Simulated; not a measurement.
Consider C in the diamond structure (space group Fd-3m, No. 227).

```xyz
2
Lattice="0.0000 1.7858 1.7858 1.7858 0.0000 1.7858 1.7858 1.7858 0.0000" Properties=species:S:1:pos:R:3 pbc="T T T"
C      0.0000     0.0000     0.0000
C      0.8929     0.8929     0.8929
```

Cartesian axes are those of the cell as printed.

Method: DFT with PBE, PAW potentials and a 420 eV plane-wave cutoff, no spin-orbit coupling.

For the base:

| Item | Result |
|---|---|
| Valence-band top at Γ | 0.00, 0.00, 0.00 eV |

Perturbation: the cell is compressed by 1.50 % along z with no lateral relaxation, atoms relaxed at fixed cell.

How does this affect the valence-band top at Γ?

The valence-band top at Γ (three highest levels, from the VBM) changes from 0.00, 0.00, 0.00 eV to 0.00, -0.23, -0.23 eV.

What happens to the stress?

The stress (xx, yy, zz, yz, xz, xy; compression positive) amounts to (2.07, 2.07, 16.08, 0.00, 0.00, 0.00) GPa.

The levels and masses belong to the bands next to the band gap. The cells carry an imposed strain or load. Stability against distortions was not tested.
